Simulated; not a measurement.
# Formation energy of TiB2 (P6/mmm) from the elements: levels of theory

Consider the formation energy of TiB2 (P6/mmm) from the elements. Reaction: 2 B (R-3m) + Ti (hcp) → TiB2 (P6/mmm). A negative value means that the right-hand side lies lower. The value is per atom of the solid.

TiB2 (P6/mmm), 3 atoms in the cell; spin state with PBE: run without spin. Conventional cell: a = 3.032 Å, b = 3.032 Å, c = 3.224 Å, α = 90.00°, β = 90.00°, γ = 120.00°.

Method: PAW, neutral cells at 0 K with nuclei at rest, on structures from PBE. The program runs with its PAW set soft_1. Other levels take these structures, unless marked own geometry. The lattices are those relaxed with PBE, so at other levels the solids can be strained, which adds to the spread. A dispersion term (D3(BJ), or D4 for r2SCAN) was computed beside these levels and is taken off wherever the name lacks it. Space groups of crystals are read within 0.01 Å.

| Method | value (eV/atom) |
|---|---|
| PBE | -1.07 |
| PBE+D3(BJ) | -1.15 |
| LDA | -1.15 |
| PBEsol | -1.13 |
| RPBE | (withheld) |
| r2SCAN+D4 | -1.17 |
| r2SCAN (own geometry) | -1.12 |

**Question.** Complete the blanks.

**Answer.** 
- RPBE, value (eV/atom): -1.04

The levels shown span 0.13 eV/atom, from r2SCAN+D4 (-1.17) to RPBE (-1.04).

Rough cost of one single point on B (R-3m), against PBEsol's on the same shared machine and with each level's own mesh and cutoff: r2SCAN about 3 times.
